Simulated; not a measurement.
Reference: CdS (F-43m), PBEsol, rigid bands (plane waves, PAW, scalar-relativistic); axes and stresses refer to this cell.

```xyz
2
Lattice="0.0000 2.9122 2.9122 2.9122 0.0000 2.9122 2.9122 2.9122 0.0000" Properties=species:S:1:pos:R:3 pbc="T T T"
Cd     0.0000     0.0000     0.0000
S      1.4561     1.4561     1.4561
```

The electron conductivity mass is 0.127 mₑ. The band gap comes out as 1.01 eV and the hole conductivity mass is 0.83 mₑ.

### Question
Change: functional PBE, cell relaxed with it. What happens to electron conductivity mass, band gap, hole conductivity mass?

### Answer
electron conductivity mass grows to 0.133 mₑ; band gap goes up to 1.04 eV; hole conductivity mass goes up to 0.92 mₑ.

Masses are for dilute carriers at 300 K, harmonic means over directions unless an axis is named. Spin-orbit coupling is left out unless a row names it. 

CdS (F-43m) is not the form stable at room temperature and pressure; it is a metastable, high-pressure, high- or low-temperature or hypothetical form.
